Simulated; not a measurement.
NaCuO2 (C2/m, No. 12, 4 atoms in the cell; start mp-4541), treated with PBEsol (plane waves, PAW).

Settings: plane-wave cutoff 500 eV, 16×16×8 k mesh (along the axes of the cell as run), Fermi–Dirac smearing 0.05 eV, no spin polarisation, scalar-relativistic PAW data made under PBE.

Cell (relaxed at this level):

```xyz
4
Lattice="3.2429 -1.3681 0.0110 3.2429 1.3681 0.0110 -3.1151 0.0000 5.1966" Properties=species:S:1:pos:R:3 pbc="T T T"
Na    -1.5575     0.0000     2.5983
Cu     0.0000     0.0000     0.0000
O      3.0135     0.0000     1.2018
O      0.3572     0.0000     4.0169
```

Question: What does this level give for the band gap?

Answer: 
- band gap: 0.49 eV (on the SCF k mesh)

Note: the relaxation could not lower the start's symmetry, so the cell can be a saddle point above a distorted one.

The computed numbers hold no vibrational or temperature effects.

A start named mp-… is a Materials Project structure, which need not be a measured phase.
